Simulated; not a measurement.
System: CsCl-type FeAl. Method: PBE (PAW).

Numerical settings: plane-wave cutoff 520 eV, 22×22×22 k mesh, Fermi–Dirac smearing of 0.032 eV width (set automatically, narrower than the default 0.1 eV), no spin polarisation, scalar-relativistic PAW data made under PBE.

Computed at the level's own relaxed cell.

Elastic tensor (GPa, Voigt notation, ions relaxed):

```
  266.6   136.6   136.6     0.0     0.0     0.0
  136.6   266.6   136.6     0.0     0.0     0.0
  136.6   136.6   266.6     0.0     0.0     0.0
    0.0     0.0     0.0   146.8     0.0     0.0
    0.0     0.0     0.0     0.0   146.8     0.0
    0.0     0.0     0.0     0.0     0.0   146.8
```

Worked from these constants: the tetragonal shear constant is C′ = (C11 − C12)/2 = 65.0 GPa against C44 = 146.8 GPa, so the tetragonal shear is the softer. The Zener ratio C44/C′ is 2.26 (1 for an isotropic solid), and the Cauchy pressure C12 − C44 is -10.2 GPa. With C11 + 2C12 = 539.8 GPa all three Born conditions hold; they don't test modes at the zone boundary.

Computed values are for the static lattice.
